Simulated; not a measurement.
A periodic model of amorphous Si33N50 on fcc Al (111): Atoms 1 to 48 are the crystal's; the lateral cell is the crystal's, and c was relaxed. No test for moments was run.

```
CELL_PARAMETERS angstrom
      8.57429     0.00000     0.00000
      0.00000     9.90074     0.00000
      0.00000     0.00000    21.29255
ATOMIC_POSITIONS crystal
  Al 0.05639 0.17305 0.95441
  Al 0.22965 0.40008 0.99360
  Al 0.06542 0.62965 0.91526
  Al 0.22373 0.90630 0.92313
  Al 0.39266 0.16790 0.99813
  Al 0.54745 0.41905 0.96091
  Al 0.36858 0.69634 0.03058
  Al 0.57993 0.90976 0.94465
  Al 0.72188 0.16480 0.95020
  Al 0.88330 0.43505 0.01534
  Al 0.73928 0.66243 0.00220
  Al 0.89802 0.96901 0.99835
  Al 0.20331 0.00274 0.06959
  Al 0.02964 0.25298 0.10553
  Al 0.18363 0.49671 0.15279
  Al 0.95814 0.95523 0.14171
  Al 0.47064 0.07316 0.12328
  Al 0.45879 0.36357 0.11173
  Al 0.50059 0.63819 0.14138
  Al 0.20344 0.76623 0.13313
  Al 0.75197 0.15343 0.08718
  Al 0.76227 0.42052 0.13844
  Al 0.90290 0.67401 0.13927
  Al 0.67443 0.87328 0.09548
  Al 0.03280 0.06593 0.25384
  Al 0.25005 0.21800 0.18708
  Al 0.94398 0.50428 0.23789
  Al 0.32779 0.68572 0.24875
  Al 0.31483 0.95795 0.21623
  Al 0.52583 0.24762 0.24449
  Al 0.26058 0.42591 0.26830
  Al 0.64804 0.82089 0.23376
  Al 0.73804 0.07450 0.20838
  Al 0.84345 0.27590 0.28652
  Al 0.61178 0.50758 0.24339
  Al 0.96791 0.77861 0.26155
  Al 0.99883 0.14364 0.37969
  Al 0.16432 0.37213 0.38252
  Al 0.02030 0.60356 0.35648
  Al 0.14050 0.90133 0.35367
  Al 0.28880 0.14991 0.32316
  Al 0.49786 0.39756 0.35111
  Al 0.34438 0.62560 0.38459
  Al 0.45742 0.91575 0.34884
  Al 0.62168 0.14338 0.36017
  Al 0.81043 0.36359 0.41513
  Al 0.67564 0.64622 0.35297
  Al 0.81316 0.93162 0.36852
  Si 0.40529 0.65355 0.92176
  Si 0.96992 0.41596 0.74018
  Si 0.46173 0.10601 0.55588
  Si 0.07208 0.44305 0.83755
  Si 0.21830 0.75823 0.81734
  Si 0.68099 0.63293 0.74877
  Si 0.27686 0.06648 0.77851
  Si 0.12551 0.59735 0.57588
  Si 0.16495 0.08928 0.53182
  Si 0.90561 0.03675 0.73293
  Si 0.83282 0.96979 0.83965
  Si 0.14004 0.74290 0.70853
  Si 0.46735 0.78531 0.66053
  Si 0.46713 0.59030 0.54839
  Si 0.81479 0.58423 0.48976
  Si 0.16766 0.43105 0.66465
  Si 0.60424 0.80082 0.46999
  Si 0.99786 0.32969 0.52526
  Si 0.88647 0.80113 0.74258
  Si 0.26104 0.01973 0.66936
  Si 0.53653 0.49585 0.67860
  Si 0.50275 0.83242 0.81289
  Si 0.81329 0.10495 0.59295
  Si 0.65923 0.35887 0.56695
  Si 0.15804 0.75940 0.48428
  Si 0.90405 0.86907 0.51748
  Si 0.83591 0.44440 0.89347
  Si 0.62414 0.44736 0.82189
  Si 0.43384 0.32697 0.46934
  Si 0.76318 0.29697 0.70537
  Si 0.42792 0.25885 0.73826
  Si 0.57849 0.90284 0.57113
  Si 0.29840 0.32685 0.86662
  N  0.28170 0.66087 0.52901
  N  0.14449 0.60774 0.65534
  N  0.73399 0.84775 0.00492
  N  0.78965 0.93424 0.57649
  N  0.24810 0.24415 0.93424
  N  0.67846 0.39216 0.64434
  N  0.64711 0.18680 0.56056
  N  0.28035 0.09055 0.59754
  N  0.39139 0.81760 0.95878
  N  0.48294 0.62362 0.62738
  N  0.40868 0.09060 0.71381
  N  0.10012 0.92340 0.50899
  N  0.24195 0.57956 0.96336
  N  0.79314 0.85491 0.45071
  N  0.54323 0.77782 0.73680
  N  0.09426 0.79293 0.87967
  N  0.88270 0.06894 0.91107
  N  0.11388 0.42262 0.57735
  N  0.59988 0.29341 0.41952
  N  0.97711 0.68575 0.52503
  N  0.53723 0.08737 0.95186
  N  0.47252 0.41400 0.87679
  N  0.31880 0.22280 0.80471
  N  0.15938 0.72942 0.40562
  N  0.11375 0.04933 0.72759
  N  0.74863 0.34648 0.95661
  N  0.88204 0.57438 0.94950
  N  0.83287 0.56075 0.40845
  N  0.65240 0.89432 0.85824
  N  0.04676 0.31649 0.02040
  N  0.54786 0.60291 0.97492
  N  0.48491 0.41706 0.53746
  N  0.34489 0.44532 0.42086
  N  0.36168 0.39341 0.69065
  N  0.81497 0.13867 0.67335
  N  0.81734 0.41809 0.52023
  N  0.01846 0.30503 0.44277
  N  0.11554 0.99809 0.98726
  N  0.76905 0.79242 0.30918
  N  0.40235 0.68817 0.84297
  N  0.98219 0.16438 0.55203
  N  0.81088 0.56139 0.07523
  N  0.42434 0.34754 0.02499
  N  0.33990 0.17245 0.49295
  N  0.63384 0.64677 0.50838
  N  0.32070 0.92766 0.82391
  N  0.50977 0.75630 0.39984
  N  0.27554 0.84642 0.66714
  N  0.44402 0.84826 0.26616
  N  0.61374 0.31348 0.76251
```

Computed with PBE, scalar-relativistic without spin-orbit coupling (plane waves to 420 eV, PAW).

The film was packed at random, melted and quenched on the CHGNet potential while the crystal's atoms were held, annealed with the faces free, and all was then relaxed with DFT. N atoms were pushed apart under 1.9 Å during the dynamics, to hinder bonds among them. The hot cell started wider than the set density and was brought back towards it in steps. It is the lowest in DFT energy of 8 quenches. It is a model cell: composition and starting density were chosen by hand. No dispersion term was used.

Bonds are counted up to Al-Al 2.66 Å, Al-Si 2.55 Å, Al-N 2.42 Å, Si-Si 2.60 Å, Si-N 2.10 Å, N-N 1.70 Å. Two cations that share two anions don't count as bonded, nor two that share one unless they lie closer than Al-Al 2.59 Å, Al-Si 2.48 Å, Si-Si 2.38 Å.

Task: Which bonds join crystal and film, and how many per nm² of interface (two interfaces a cell)?

Result: Al-N: 77 (45.4 per nm²), Al-Si: 1 (0.6 per nm²).

Task: Give the coordination and bond lengths of the film's atoms.

Result: 
```json
{
  "Mean coordination of Si by anions": "2.91 (3 with 0, 2 with 1, 5 with 2, 8 with 3, 15 with 4); 33 close contacts or bonds to cations besides",
  "Mean coordination of N": "3.46 (27 with 3, 23 with 4)",
  "Mean Si-N bond": "1.773 Å (spread 0.053 Å, 96 counted)",
  "Mean Si-Si bond": "2.365 Å (spread 0.061 Å, 16 counted)",
  "Bond angle at Si": "mean 109.4°, spread 13.5°",
  "Bond angle at N": "mean 111.5°, spread 16.4°"
}
```
